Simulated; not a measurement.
zinc blende GaAs, (110) cell, strained to GaAs +3.0% (held in plane at the lattice of GaAs strained by +3 %) (the substrate's cell is 0.1 % off cubic on its mesh, so the two in-plane strains differ): strain +3.03 and +2.93 % in plane, -1.24 % along the normal after relaxing.

```xyz
4
Lattice="4.1861 0.0000 0.0000 0.0000 5.9140 0.0000 0.0000 0.0000 4.0122" Properties=species:S:1:pos:R:3 pbc="T T T"
Ga     0.0000     0.0135     0.0000
As     2.0930     1.4650     0.0000
Ga     2.0930     2.9705     2.0061
As     0.0000     4.4220     2.0061
```

Values marked by level come from PBE (plane waves to 420 eV, PAW); r2SCAN (plane waves to 500 eV, PAW); PBE with spin-orbit coupling (plane waves to 420 eV, PAW); HSE06 (plane waves to 420 eV, PAW); HSE06 with spin-orbit coupling (plane waves to 420 eV, PAW). Geometries and values that name no level are of the first. Values not marked SOC have no spin–orbit coupling; PBE gaps are too small against experiment. Its k-point mesh 8×5×8, Fermi–Dirac width 0.01 eV. HSE06 ran on meshes of its own (5×4×5, 4×3×4); its edges and gaps are taken over the mesh and over extra points off it, mostly where PBE has its edges.

All levels ran on one geometry.

| level | mesh | gap (eV) | valence edge over the mean potential (eV) | conduction edge (eV) |
|---|---|---|---|---|
| PBE | 8×5×8 | under 0.05 | – | – |
| r2SCAN | 8×5×8 | 0.08 | – | – |
| HSE06 | 5×4×5 | 0.42 | 1.06 | 1.49 |
| PBE+SOC | 8×5×8 | under 0.05 | – | – |
| HSE06+SOC | 4×3×4 | 0.39 | 1.12 | 1.51 |
